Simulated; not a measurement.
Start of a relaxation of AgGaS2 (chalcopyrite start, 32-atom cell) (held in this type by symmetry, stable or not):

```yaml
crystal:
  lattice:
    - [11.56000, 0.00000, 0.00000]
    - [0.00000, 5.78000, 0.00000]
    - [0.00000, 0.00000, 10.60000]
  atoms:
    - { symbol: Ag, position: [0.00000, 0.00000, 0.00000] }
    - { symbol: Ag, position: [0.50000, 0.00000, 0.00000] }
    - { symbol: Ag, position: [0.25000, 0.50000, 0.50000] }
    - { symbol: Ag, position: [0.75000, 0.50000, 0.50000] }
    - { symbol: Ag, position: [0.00000, 0.50000, 0.25000] }
    - { symbol: Ag, position: [0.50000, 0.50000, 0.25000] }
    - { symbol: Ag, position: [0.25000, 0.00000, 0.75000] }
    - { symbol: Ag, position: [0.75000, 0.00000, 0.75000] }
    - { symbol: Ga, position: [0.00000, 0.00000, 0.50000] }
    - { symbol: Ga, position: [0.50000, 0.00000, 0.50000] }
    - { symbol: Ga, position: [0.25000, 0.50000, 0.00000] }
    - { symbol: Ga, position: [0.75000, 0.50000, 0.00000] }
    - { symbol: Ga, position: [0.25000, 0.00000, 0.25000] }
    - { symbol: Ga, position: [0.75000, 0.00000, 0.25000] }
    - { symbol: Ga, position: [0.50000, 0.50000, 0.75000] }
    - { symbol: Ga, position: [0.00000, 0.50000, 0.75000] }
    - { symbol: S, position: [0.13000, 0.25000, 0.62500] }
    - { symbol: S, position: [0.63000, 0.25000, 0.62500] }
    - { symbol: S, position: [0.38000, 0.75000, 0.12500] }
    - { symbol: S, position: [0.88000, 0.75000, 0.12500] }
    - { symbol: S, position: [0.37500, 0.24000, 0.87500] }
    - { symbol: S, position: [0.87500, 0.24000, 0.87500] }
    - { symbol: S, position: [0.62500, 0.74000, 0.37500] }
    - { symbol: S, position: [0.12500, 0.74000, 0.37500] }
    - { symbol: S, position: [0.12000, 0.25000, 0.12500] }
    - { symbol: S, position: [0.62000, 0.25000, 0.12500] }
    - { symbol: S, position: [0.37000, 0.75000, 0.62500] }
    - { symbol: S, position: [0.87000, 0.75000, 0.62500] }
    - { symbol: S, position: [0.87500, 0.26000, 0.37500] }
    - { symbol: S, position: [0.37500, 0.26000, 0.37500] }
    - { symbol: S, position: [0.12500, 0.76000, 0.87500] }
    - { symbol: S, position: [0.62500, 0.76000, 0.87500] }
```

Calculation: PBE (plane waves to 420 eV, PAW). No spin–orbit coupling. Its k-point mesh 2×4×2, Fermi–Dirac width 0.01 eV.

Held fixed: nothing of the cell; free forces relaxed under 0.03 eV/Å.

### Question
What does it relax into, and how much energy is released?

### Answer
The energy falls by 4.889 eV, and the end has space group I-42d, which the start had and the run cannot lower.

```yaml
crystal:
  lattice:
    - [11.53962, 0.00000, 0.00000]
    - [0.00000, 5.76981, 0.00000]
    - [0.00000, 0.00000, 10.64621]
  atoms:
    - { symbol: Ag, position: [0.00000, 0.00000, 0.00000] }
    - { symbol: Ag, position: [0.50000, 0.00000, 0.00000] }
    - { symbol: Ag, position: [0.25000, 0.50000, 0.50000] }
    - { symbol: Ag, position: [0.75000, 0.50000, 0.50000] }
    - { symbol: Ag, position: [0.00000, 0.50000, 0.25000] }
    - { symbol: Ag, position: [0.50000, 0.50000, 0.25000] }
    - { symbol: Ag, position: [0.25000, 0.00000, 0.75000] }
    - { symbol: Ag, position: [0.75000, 0.00000, 0.75000] }
    - { symbol: Ga, position: [0.00000, 0.00000, 0.50000] }
    - { symbol: Ga, position: [0.50000, 0.00000, 0.50000] }
    - { symbol: Ga, position: [0.25000, 0.50000, 0.00000] }
    - { symbol: Ga, position: [0.75000, 0.50000, 0.00000] }
    - { symbol: Ga, position: [0.25000, 0.00000, 0.25000] }
    - { symbol: Ga, position: [0.75000, 0.00000, 0.25000] }
    - { symbol: Ga, position: [0.50000, 0.50000, 0.75000] }
    - { symbol: Ga, position: [0.00000, 0.50000, 0.75000] }
    - { symbol: S, position: [0.10686, 0.25000, 0.62500] }
    - { symbol: S, position: [0.60686, 0.25000, 0.62500] }
    - { symbol: S, position: [0.35686, 0.75000, 0.12500] }
    - { symbol: S, position: [0.85686, 0.75000, 0.12500] }
    - { symbol: S, position: [0.37500, 0.28629, 0.87500] }
    - { symbol: S, position: [0.87500, 0.28629, 0.87500] }
    - { symbol: S, position: [0.62500, 0.78629, 0.37500] }
    - { symbol: S, position: [0.12500, 0.78629, 0.37500] }
    - { symbol: S, position: [0.14314, 0.25000, 0.12500] }
    - { symbol: S, position: [0.64314, 0.25000, 0.12500] }
    - { symbol: S, position: [0.39314, 0.75000, 0.62500] }
    - { symbol: S, position: [0.89314, 0.75000, 0.62500] }
    - { symbol: S, position: [0.87500, 0.21371, 0.37500] }
    - { symbol: S, position: [0.37500, 0.21371, 0.37500] }
    - { symbol: S, position: [0.12500, 0.71371, 0.87500] }
    - { symbol: S, position: [0.62500, 0.71371, 0.87500] }
```
